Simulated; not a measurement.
Starting geometry of a relaxation of a model of amorphous In$_{9}$Ga$_{9}$Zn$_{9}$O$_{38}$Sn, as a machine-learned potential (CHGNet) left it. It is a model cell: composition and starting density were chosen by hand, and all elements were melted together.

```
Ga9In9SnZn9O38
1.0
    9.42045     0.00000     0.00000
    0.00000     9.42045     0.00000
    0.00000     0.00000     9.42045
In Ga Zn O Sn
9 9 9 38 1
Cartesian
  3.48565   8.96162   4.80853
  8.90439   6.85384   5.36400
  0.17497   2.25866   0.88327
  4.69818   4.91223   1.92423
  1.03520   8.45320   7.82111
  6.91495   2.16436   2.65848
  1.19673   2.99528   3.65704
  2.60005   5.58311   6.39929
  3.50198   1.25189   1.88858
  7.82914   3.32241   5.64752
  1.91183   6.33863   3.49292
  5.89357   7.87320   2.17625
  0.76351   5.31872   8.82527
  0.19136   8.54939   1.74992
  1.47735   2.41547   6.95386
  7.13213   3.95045   8.91919
  2.84101   7.39368   0.70780
  6.54938   8.51333   6.58961
  8.19885   1.14358   7.92975
  5.87191   1.00971   0.16713
  5.00971   6.42823   8.29218
  7.56184   7.48328   9.11929
  4.04663   2.96549   4.91407
  8.75339   0.64962   4.70562
  8.33629   5.53001   2.20369
  3.79944   0.30853   7.75180
  3.71788   3.53458   8.60381
  5.38872   4.54243   9.17428
  8.40483   5.16549   0.14685
  4.95718   0.02647   6.19956
  2.07241   7.43137   5.04117
  4.81407   7.15845   0.74185
  8.77290   8.99760   6.37187
  7.03074   7.75570   4.90316
  6.73068   9.33509   8.29263
  0.85408   7.17387   0.29007
  5.58752   0.34447   2.04434
  7.75639   7.96111   1.47473
  3.09310   3.35020   6.64189
  0.20728   2.53033   5.52074
  0.59396   6.28894   7.09163
  3.02143   1.53274   4.07903
  8.75311   3.54700   2.62637
  0.10785   0.39920   9.27426
  9.18573   0.73551   2.77862
  3.06218   8.01333   8.32973
  2.24698   8.84382   1.85589
  7.39688   2.91487   7.39139
  7.39038   2.34764   0.53902
  2.66355   5.24607   8.61363
  6.85748   6.84061   7.51505
  7.61104   5.08289   5.20131
  2.00346   2.76866   1.73500
  4.63456   7.59558   3.64933
  7.10504   1.89237   4.70225
  4.03233   1.64967   9.14232
  1.75156   4.80599   4.55665
  2.04062   0.65826   6.79592
  0.11533   6.88914   3.17767
  6.44570   5.96177   2.67455
  4.67698   4.55123   4.15153
  4.56373   6.26519   6.37807
  4.98430   2.85909   2.16864
  0.69909   3.29324   8.42402
  2.80154   5.90231   1.96942
  5.77112   6.11357   4.72537
```

Method: PBE, scalar-relativistic without spin-orbit coupling (plane waves to 420 eV, PAW). Sampling: the zone centre alone; Fermi-Dirac width 0.02 eV; no spin polarisation. The cell may change its volume and shape.

Neighbours within In-In 3.12 Å, In-Ga 2.90 Å, In-Zn 2.90 Å, In-O 2.76 Å, In-Sn 3.09 Å, Ga-Ga 2.68 Å, Ga-Zn 2.68 Å, Ga-O 2.32 Å, Ga-Sn 2.87 Å, Zn-Zn 2.68 Å, Zn-O 2.40 Å, Zn-Sn 2.87 Å, O-O 1.58 Å, O-Sn 2.46 Å, Sn-Sn 3.06 Å count as bonded. Two cations that share two anions don't count as bonded, nor two that share one unless they lie closer than In-In 3.04 Å, In-Ga 2.82 Å, In-Zn 2.82 Å, In-Sn 3.01 Å, Ga-Ga 2.61 Å, Ga-Zn 2.61 Å, Ga-Sn 2.79 Å, Zn-Zn 2.61 Å, Zn-Sn 2.79 Å, Sn-Sn 2.97 Å.

### Question
What does the relaxation do?

### Answer
The energy falls by 24 meV/atom in 34 steps, and the largest force component goes from 0.31 to 0.014 eV/Å. Self-consistency was reached. The volume changes by -0.1 %, to 835.1 Å³ (the energy change holds a step of up to some meV/atom where a fresh plane-wave basis is taken at the new cell). Stress components of up to 0.1 GPa stay. Mean coordination at one set of cut-offs (metal atoms count anions alone where O, N, F or Cl are present): In 5.78 to 5.89, Ga 4.67 to 4.56, Zn 3.78 to 4.33, O 3.53 to 3.66, Sn 6.00 to 6.00.

### Question
How do the atoms move (Å, apart from the cell's own change and a common shift)?

### Answer

```json
[
 {"atom": "Zn24", "dx": "-0.71", "dy": "-0.40", "dz": "0.22"},
 {"atom": "O61", "dx": "-0.51", "dy": "0.49", "dz": "-0.01"},
 {"atom": "O45", "dx": "-0.35", "dy": "-0.07", "dz": "0.55"},
 {"atom": "Ga14", "dx": "-0.13", "dy": "0.01", "dz": "0.63"},
 {"atom": "In2", "dx": "0.21", "dy": "-0.54", "dz": "-0.26"},
 {"atom": "O55", "dx": "-0.53", "dy": "0.19", "dz": "0.04"},
 {"atom": "In3", "dx": "0.18", "dy": "0.17", "dz": "-0.51"},
 {"atom": "O29", "dx": "0.36", "dy": "-0.38", "dz": "0.08"},
 {"atom": "Zn23", "dx": "0.31", "dy": "0.00", "dz": "-0.42"},
 {"atom": "O44", "dx": "0.14", "dy": "0.23", "dz": "-0.44"},
 {"atom": "O51", "dx": "0.09", "dy": "-0.18", "dz": "0.46"},
 {"atom": "O64", "dx": "0.39", "dy": "0.06", "dz": "-0.31"},
 {"atom": "O50", "dx": "0.26", "dy": "0.06", "dz": "-0.37"},
 {"atom": "Ga18", "dx": "0.13", "dy": "-0.31", "dz": "0.29"},
 {"atom": "O36", "dx": "-0.14", "dy": "-0.06", "dz": "-0.42"},
 {"atom": "O39", "dx": "0.23", "dy": "-0.07", "dz": "-0.36"},
 {"atom": "O63", "dx": "-0.08", "dy": "0.20", "dz": "0.37"},
 {"atom": "In8", "dx": "0.24", "dy": "-0.12", "dz": "-0.28"},
 {"atom": "O57", "dx": "-0.37", "dy": "-0.05", "dz": "-0.04"},
 {"atom": "O54", "dx": "0.16", "dy": "0.33", "dz": "0.05"},
 {"atom": "Zn22", "dx": "0.31", "dy": "0.12", "dz": "0.15"},
 {"atom": "Ga13", "dx": "0.14", "dy": "0.05", "dz": "-0.33"},
 {"atom": "In7", "dx": "-0.26", "dy": "-0.25", "dz": "0.04"},
 {"atom": "O33", "dx": "-0.22", "dy": "0.12", "dz": "0.24"},
 {"atom": "Ga11", "dx": "0.28", "dy": "-0.20", "dz": "0.00"},
 {"atom": "Ga15", "dx": "0.16", "dy": "-0.03", "dz": "-0.31"},
 {"atom": "O43", "dx": "-0.22", "dy": "0.06", "dz": "0.25"},
 {"atom": "O34", "dx": "0.25", "dy": "-0.09", "dz": "0.20"},
 {"atom": "O47", "dx": "-0.30", "dy": "0.05", "dz": "-0.05"},
 {"atom": "O58", "dx": "0.20", "dy": "-0.10", "dz": "-0.16"},
 {"atom": "Zn26", "dx": "0.24", "dy": "0.02", "dz": "0.11"},
 {"atom": "O53", "dx": "-0.24", "dy": "-0.07", "dz": "0.08"},
 {"atom": "O41", "dx": "0.14", "dy": "0.00", "dz": "-0.22"},
 {"atom": "In1", "dx": "0.01", "dy": "0.08", "dz": "0.24"},
 {"atom": "O30", "dx": "0.17", "dy": "-0.13", "dz": "0.14"},
 {"atom": "Ga10", "dx": "-0.20", "dy": "-0.11", "dz": "0.10"},
 {"atom": "O62", "dx": "0.18", "dy": "0.17", "dz": "-0.05"},
 {"atom": "O65", "dx": "-0.17", "dy": "-0.05", "dz": "-0.17"},
 {"atom": "O35", "dx": "-0.08", "dy": "-0.09", "dz": "0.20"},
 {"atom": "O46", "dx": "0.11", "dy": "0.08", "dz": "0.18"},
 {"atom": "O52", "dx": "-0.18", "dy": "-0.10", "dz": "0.06"},
 {"atom": "In4", "dx": "0.06", "dy": "0.15", "dz": "-0.13"},
 {"atom": "Ga17", "dx": "-0.18", "dy": "0.10", "dz": "0.03"},
 {"atom": "O32", "dx": "-0.05", "dy": "0.03", "dz": "0.19"},
 {"atom": "O31", "dx": "0.07", "dy": "-0.07", "dz": "-0.18"},
 {"atom": "O38", "dx": "0.04", "dy": "0.17", "dz": "0.08"},
 {"atom": "Zn19", "dx": "-0.17", "dy": "0.00", "dz": "-0.07"},
 {"atom": "Sn66", "dx": "-0.01", "dy": "0.15", "dz": "-0.10"},
 {"atom": "Zn21", "dx": "-0.16", "dy": "0.05", "dz": "0.06"},
 {"atom": "In5", "dx": "0.05", "dy": "0.01", "dz": "-0.16"},
 {"atom": "Zn25", "dx": "0.13", "dy": "-0.09", "dz": "-0.05"},
 {"atom": "Zn20", "dx": "0.10", "dy": "0.09", "dz": "0.10"},
 {"atom": "O40", "dx": "-0.12", "dy": "-0.08", "dz": "0.04"},
 {"atom": "Zn27", "dx": "0.02", "dy": "-0.05", "dz": "-0.14"},
 {"atom": "O37", "dx": "-0.02", "dy": "0.13", "dz": "-0.06"},
 {"atom": "O48", "dx": "-0.10", "dy": "0.07", "dz": "0.07"},
 {"atom": "O28", "dx": "-0.01", "dy": "0.03", "dz": "0.14"},
 {"atom": "O59", "dx": "0.07", "dy": "-0.09", "dz": "-0.07"},
 {"atom": "In9", "dx": "-0.03", "dy": "0.08", "dz": "0.09"},
 {"atom": "O49", "dx": "0.07", "dy": "0.05", "dz": "0.09"},
 {"atom": "O42", "dx": "-0.05", "dy": "-0.03", "dz": "-0.08"},
 {"atom": "O56", "dx": "-0.03", "dy": "0.06", "dz": "0.07"},
 {"atom": "In6", "dx": "0.07", "dy": "0.00", "dz": "0.04"},
 {"atom": "Ga16", "dx": "0.06", "dy": "0.05", "dz": "0.03"},
 {"atom": "Ga12", "dx": "-0.01", "dy": "0.08", "dz": "-0.01"},
 {"atom": "O60", "dx": "0.05", "dy": "0.04", "dz": "0.05"}
]
```
